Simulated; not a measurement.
Starting structure for a constructed model of the (111) surface of fcc Al, a pseudomorphic layer of W in the other hollow (bottom of the slab: a bare face, its two planes held).

```xyz
7
Lattice="2.8581 0.0000 0.0000 -1.4290 2.4752 0.0000 0.0000 0.0000 30.5000" Properties=species:S:1:pos:R:3 pbc="T T T"
Al     0.0000     1.6501     8.1933
Al     1.4290     0.8251    10.5269
Al     0.0000     0.0000    12.8605
Al     0.0000     1.6501    15.1942
Al     1.4290     0.8251    17.5278
Al     0.0000     0.0000    19.8614
W      1.4290     0.8251    22.3067
```

All values below come from PBE (plane waves to 420 eV, PAW).

Model: 7-atom slab, 14.1 Å thick at the start with caps and adatoms, 15x15x1 mesh, Fermi-Dirac 0.1 eV, dipole correction, 2 atoms held, the rest relaxed; symmetry of the start imposed; no spin, no spin-orbit, no U. Held atoms (counted from 1): 1, 2.

Which atoms move most when this structure relaxes, how far, and what energy is gained?

the energy falls by 0.20 eV. In PBE it lies 0.09 eV a 1x1 cell over the lowest computed structure of the same composition (a pseudomorphic layer of W in the host's stacking). Moves over a fifth of the largest (Å, atoms counted from 1):

```csv
atom,Δx,Δy,Δz
W7,0.00,0.00,-0.25
```

Path of the relaxation:

```tsv
step	E − E_final (eV)	largest force component (eV/Å)
1	0.203	1.230
2	0.024	0.623
3	0.000	0.070
4	0.000	0.037
5	0.000	0.002
```
